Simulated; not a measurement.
CdI2 on Bi2Se3 (CdI2 octahedral (1T); the planes next to the gap being Se below and I above; facing atoms over hollows or bridges; layers strained to one cell), space group P3m1.

```
CELL_PARAMETERS angstrom
      4.12556     0.00000     0.00000
     -2.06278     3.57284     0.00000
      0.00000     0.00000    31.94000
ATOMIC_POSITIONS crystal
  Se 0.33333 0.66667 0.27558
  Bi 0.66667 0.33333 0.32541
  Se 0.00000 0.00000 0.38731
  Bi 0.33333 0.66667 0.44920
  Se 0.66667 0.33333 0.49906
  I  0.33333 0.66667 0.62498
  Cd 0.66667 0.33333 0.68156
  I  0.00000 0.00000 0.73812
```

Level of theory: PBE (plane waves to 420 eV, PAW). The atoms were relaxed in a fixed cell without a dispersion term, which leaves the layers too far apart. No spin–orbit coupling; with elements this heavy it can move edges by tenths of an eV. Its k-point mesh 9×9×1, Fermi–Dirac width 0.01 eV. A dipole correction is on.

### Question
List the levels next to the gap at Γ of this cell's own (folded) zone, from the top of the valence band (the table ends after a fixed count of bands, which can cut a degenerate set).

### Answer
| band | E − E_v (eV) |
|---|---|
| v4 | -0.412 |
| v3 | -0.313 |
| v2 | -0.125 |
| v1 | -0.125 |
| c1 | 1.005 |
| c2 | 2.241 |
| c3 | 2.241 |
| c4 | 2.700 |
